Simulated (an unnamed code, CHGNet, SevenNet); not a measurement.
**CsCl-type TlI (high-temperature phase): equilibrium lattice constant a by level of theory**

No measured value is used here.

```tsv
level (code)	value (Å)
CHGNet 0.3.0	4.249
CHGNet-r²SCAN	4.235
SevenNet-l3i5	4.270
LDA (unnamed code)	…
PBE-D3(BJ) (unnamed code)	…
r²SCAN+rVV10 (unnamed code)	4.186
```

Some entries are withheld; supply them.


- LDA (unnamed code), value (Å): 4.064
- PBE-D3(BJ) (unnamed code), value (Å): 4.192

Density-functional levels without +SOC have no spin–orbit coupling. PBE-D3(BJ): a distance lies near a switch of the dispersion term, which can move the cell. Cutoffs differ between the levels. The unnamed code's density-functional and Hartree–Fock values are scalar-relativistic unless marked +SOC, with PAW data made under PBE.

Machine-learned potentials (CHGNet 0.3.0, CHGNet-r²SCAN, SevenNet-l3i5) are trained on DFT data: a solid inside that data is no test of them.
